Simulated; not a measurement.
Amorphous indium oxide (In$_{28}$O$_{42}$), 70 atoms at 6.29 g/cm³, one PBE-relaxed geometry, zone centre. Methods: PBE, scalar-relativistic without spin-orbit coupling; r2SCAN, scalar-relativistic without spin-orbit coupling. Plane waves to 420 eV (r2SCAN 500 eV). At PBE the levels at the filled edge of the gap are localised (band-tail or defect states), and the nearest spread-out levels lie 0.6 eV apart at the zone centre. The spacing is a value of this cell and its k-point sampling. All rungs ran without spin polarisation.

It comes from a melt-quench run on a machine-learned potential (CHGNet), relaxed afterwards by DFT. O atoms were pushed apart under 1.9 Å during the dynamics, to hinder bonds among them. The hot cell started wider than the set density and was brought back towards it in steps. It is the lowest in DFT energy of 2 quenches. It is a model cell: composition and starting density were chosen by hand, and all elements were melted together. No dispersion term was used. A short ab initio anneal came between quench and relaxation. Its density started from a set value of 6.29 and ended at 6.29 g/cm³. The simulated quench (nominally 130 K/ps over its main leg) is rapid and tends to freeze in more defects than a deposited or slowly cooled glass has. A cell of this size samples the disorder only roughly. The volume was held where the preparation left it and the shape relaxed, at a PBE pressure of -1.5 GPa (tension). Stress components on the final sampling reach 1.5 GPa.

The relaxation ran on the zone centre alone. At PBE the level gap is 0.31 eV on a 2×2×2 Γ-centred mesh, and the spacing at the zone centre alone 0.29 eV.

Question: What zone-centre spacing does r2SCAN give, roughly?

Answer: 0.71 eV (+0.42 eV against PBE).

The highest filled and the lowest empty state spread over these numbers of atoms (participation numbers): PBE: 2.8 and 64.2; r2SCAN: 2.8 and 65.4.
